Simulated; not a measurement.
## A computed series for AlFe: pressure series

Start from AlFe in the CsCl type structure (space group Pm-3m, No. 221; ferromagnetic).

```yaml
crystal:
  lattice:
    - [2.87471, 0.00000, 0.00000]
    - [0.00000, 2.87471, 0.00000]
    - [0.00000, 0.00000, 2.87471]
  atoms:
    - { symbol: Al, position: [0.00000, 0.00000, 0.00000] }
    - { symbol: Fe, position: [0.50000, 0.50000, 0.50000] }
```

Cell and atoms are relaxed at each pressure.

All numbers come from PBE (plane waves to 420 eV, PAW, no spin-orbit coupling).

Notes on the quantities. enthalpy: H = E + PV relative to the base's energy.

```tsv
change	lattice parameter a	enthalpy
base	2.875 Å	–
pressure −2 GPa	2.886 Å	-0.15 eV/atom
pressure −1 GPa	2.880 Å	-0.07 eV/atom
pressure 1.8 GPa	2.865 Å	+0.13 eV/atom
pressure 4.2 GPa	2.853 Å	+0.31 eV/atom
pressure 9 GPa	2.831 Å	+0.65 eV/atom
pressure 18 GPa	2.794 Å	+1.28 eV/atom
pressure 30 GPa	2.753 Å	+2.07 eV/atom
pressure 45 GPa	2.710 Å	+3.03 eV/atom
pressure 60 GPa	2.674 Å	+3.94 eV/atom
```

The magnetic state is the one reached from the starting moments; the real material's order can differ, and small cells can't hold many antiferromagnetic ones. Load acts through the strain it causes; cell and atoms are relaxed under it. Whether these cells are dynamically stable was not tested. No other phases were tried under pressure.

The program is a first-principles code.
